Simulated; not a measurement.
The parent structure is BN (space group P6_3/mmc, No. 194; layered, stacked along the Cartesian z axis).

```
BN
1.0
    2.50046     0.00000     0.00000
   -1.25023     2.16546     0.00000
    0.00000     0.00000     6.41169
B N
2 2
Direct
  0.66667   0.33333   0.25000
  0.33333   0.66667   0.75000
  0.33333   0.66667   0.25000
  0.66667   0.33333   0.75000
```

Cartesian axes are those of the cell as printed.

Level of theory: DFT with PBEsol-D3(BJ), PAW potentials and a 420 eV plane-wave cutoff, no spin-orbit coupling.

One thing is altered: uniaxial strain ε_zz = −2.40 %, all other strain components held at zero, atoms relaxed at fixed cell.

### Question
Predict the stress tensor and what it implies for the stiffness.

### Answer
Stress of the strained cell less that of the base (GPa, compression positive):
```
   0.04    0.00    0.00
   0.00    0.04    0.00
   0.00    0.00    0.93
```

Then −Δσ_ii/ε with ε = -0.0240 gives secant stiffness values (nonlinear terms included at this strain): C33 ≈ 39 GPa.

No phonon test of stability was made.
